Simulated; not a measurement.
AlSb under load (space group F-43m), the program with r2SCAN with spin-orbit coupling, rigid bands. Condition of this run: hydrostatic pressure 10 GPa (the target of the relaxation), with the zinc-blende structure kept. Real AlSb turns into a denser, metallic phase near this pressure, so the figures below are for a hypothetical zinc-blende crystal. Band gap 1.06 eV, N_c = 3.17e19 cm⁻³ and N_v = 1.16e19 cm⁻³ at 300 K, conductivity masses of 0.344 mₑ (electrons) and 0.360 mₑ (holes). Take k_BT = 0.02585 eV.

Question: What built-in voltage has an abrupt junction with N_A = 1e17 and N_D = 1e17 cm⁻³, all dopants ionised?

Answer: V_bi = E_g/e − (k_BT/e) ln(N_c N_v/(N_A N_D)) = 1.06 − 0.02585 × 10.51 = 0.79 V, for the computed gap.

Question: What thermal injection velocity √(2k_BT/πm) limits a ballistic channel?

Answer: 9.17e6 cm/s for electrons and 8.97e6 cm/s for holes, a ratio of √(m_h/m_e) = 1.02, for dilute carriers.

Question: A film of it is 5 nm thick. Estimate the confinement energies in an infinite well.

Answer: ħ²π²/(2m t²) = 0.376 eV·nm²/(m/mₑ × t²) gives 43.7 meV for electrons and 41.8 meV for holes, so the gap would widen to about 1.15 eV. Finite barriers and nonparabolic bands lower this, and with several valleys or bands the heaviest mass along the normal sets the lowest level, not this average.

Rigid bands with the computed gap; masses take one relaxation time for all states.
